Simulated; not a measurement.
Adsorption energy and surface dipole of OH on the (111) surface of silicon (2x2 Si adatom at T4; a constructed slab, bottom: 4 F on 4 bottom sites), one in a cell of 52 Å², started at the site 'top Si #2', worked from the runs' numbers; total energies count from the potentials' own zero.

Level of theory: RPBE, at the PBE geometry (plane waves to 420 eV, PAW).

Model: 39-atom slab, 13.0 Å thick at the start with caps and adatoms under the adsorbate (thin: gaps and levels are the slab's own), 3x3x1 mesh, Fermi-Dirac 0.01 eV, dipole correction, single point; no symmetry held, on the structure that PBE left; spin-polarised, ending with about 1.0 μB a cell; orders that need a larger cell were not tried, no spin-orbit, no U, no dispersion correction. At the end it is bonded to Si. In PBE it is, or lies within 0.03 eV of, the lowest of the starts that converged; the order may differ at this level.

```json
[
 {"quantity": "slab with the adsorbate", "value": "-24911.162 eV"},
 {"quantity": "clean slab, same cell and mesh", "value": "-24324.639 eV"},
 {"quantity": "reference, H2O(g) − ½ H2(g)", "value": "-585.347 eV"},
 {"quantity": "area of the cell", "value": "51.82 Å²"},
 {"quantity": "change of the step from the bottom to the top vacuum level", "value": "-0.138 eV"}
]
```

Q: What is the adsorption energy against this reference?

A: E(slab + adsorbate) − E(slab) − E(reference) = -1.18 eV, so in this state the adsorbate is more stable than in the reference, at a coverage of 1.93 a nm².

Q: What dipole does adsorption add to the slab along the outward normal (Helmholtz relation, ε₀ = 0.005526 e/(V·Å))?

A: p = −ε₀·A·ΔV = 0.040 e·Å = 0.19 D; its positive end points to the vacuum, which lowers the vacuum level.
